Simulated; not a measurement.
Base system: ZrO2 in the fluorite structure (space group Fm-3m, No. 225).

Space group Fm-3m (No. 225); a = b = c = 5.0641 Å, α = β = γ = 90.00°

```
atom  site  symmetry       x       y       z
----  ----  --------  ------  ------  ------
Zr      4a      m-3m  0.0000  0.0000  0.0000
O       8c      -43m  0.2500  0.2500  0.2500
```
(The calculation used a cell of 3 atoms; values per cell refer to that cell.)

The other end (x = 1) is HfO$_{2}$ in the fluorite structure (space group Fm-3m, No. 225): 10.69 Å³/atom, gap 3.69 eV; this end may not be an ambient phase.

Computed with PBEsol, spin-orbit coupling left out.

Base values:

The band gap is 3.33 eV and the shortest interatomic distance is 2.193 Å.

Now apply this change: a fraction x = 0.75 of the Zr sites is given to Hf, ordered in a cell of 12 atoms (starting symmetry Pmmm) and fully relaxed.

Tabulated Pauling electronegativity and covalent radius: Zr 1.33, 1.75 Å; Hf 1.30, 1.75 Å.

Starting cell:

```xyz
12
Lattice="0.0000 -2.5245 -2.5245 -5.0489 0.0000 0.0000 0.0000 5.0489 -5.0489" Properties=species:S:1:pos:R:3 pbc="T T T"
Hf     0.0000     0.0000     0.0000
Zr    -2.5245     2.5245    -5.0489
Hf     0.0000     2.5245    -2.5245
Hf    -2.5245     0.0000    -2.5245
O     -3.7867     3.7867    -6.3111
O     -1.2622     1.2622    -6.3111
O     -3.7867     1.2622    -3.7867
O     -1.2622    -1.2622    -3.7867
O     -1.2622     3.7867    -6.3111
O     -3.7867     1.2622    -6.3111
O     -1.2622     1.2622    -3.7867
O     -3.7867    -1.2622    -3.7867
```

### Question
Predict the new gap character.

### Answer
The gap character (in this cell's own zone, which can be folded) amounts to indirect, X → Γ.

### Question
Estimate the effect on the band gap.

### Answer
The band gap increases by 0.06 eV to 3.39 eV.

### Question
How does this affect the shortest interatomic distance?

### Answer
The shortest interatomic distance decreases by 0.011 Å to 2.182 Å.

Each cell is one ordered arrangement of few atoms, which overstates ordering effects compared with a random alloy. With Hf present, leaving out spin-orbit coupling can change the band edges. Stability against distortions was not tested. This is not the structure that ZrO2 has at room temperature and ambient pressure. This is not the structure that HfO2 has at room temperature and ambient pressure. k-point labels follow each cell's own Brillouin zone.
